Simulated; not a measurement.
A computed series for HfO2: alloy series

Start from HfO2 (space group P4_2/nmc, No. 137).

```
HfO2
1.0
    3.60443     0.00000     0.00000
    0.00000     3.60443     0.00000
    0.00000     0.00000     5.26427
Hf O
2 4
Direct
  0.00000   0.00000   0.00000
  0.50000   0.50000   0.50000
  0.00000   0.50000   0.19324
  0.00000   0.50000   0.69324
  0.50000   0.00000   0.30676
  0.50000   0.00000   0.80676
```

The other end (x = 1) is ZrO2 (space group P4_2/nmc, No. 137): 11.54 Å³/atom, gap 4.04 eV; this end may not be an ambient phase.

Zr replaces a fraction x of Hf; each row is one arrangement (x, atoms in the cell, starting space group or random), fully relaxed.

Calculations: PBE, no spin-orbit coupling.

```tsv
Zr fraction x	volume per atom (Å³/atom)
0	11.399
0.25 (Pmm2, 12 atoms)	11.435
0.25 (P-42m, 12 atoms)	11.435
0.25 (P-4m2, 12 atoms)	11.435
0.5 (Pban, 12 atoms)	?
0.75 (P-4m2, 12 atoms)	11.505
0.75 (Amm2, 12 atoms)	11.508
0.75 (Pmm2, 12 atoms)	11.508
1	11.545
```

Question: Fit V(x) = (1 − x) V(0) + x V(1) − b x(1 − x) with the ends held (b = 0 is Vegard's rule) to the rows shown and predict the withheld row.

Answer: Least squares on the printed values gives b = 0.01 Å³/atom, against 11.472 Å³/atom from the straight line alone (largest residual 0.002 Å³/atom); this predicts 11.471 Å³/atom, and the run gives 11.472 Å³/atom, in agreement.

Each cell is one ordered arrangement of few atoms, which overstates ordering effects compared with a random alloy. Spin-orbit coupling, missing from the scalar runs, can matter with Hf. No phonon test of stability was made. This is not the structure that HfO2 has at room temperature and ambient pressure. This is not the structure that ZrO2 has at room temperature and ambient pressure.
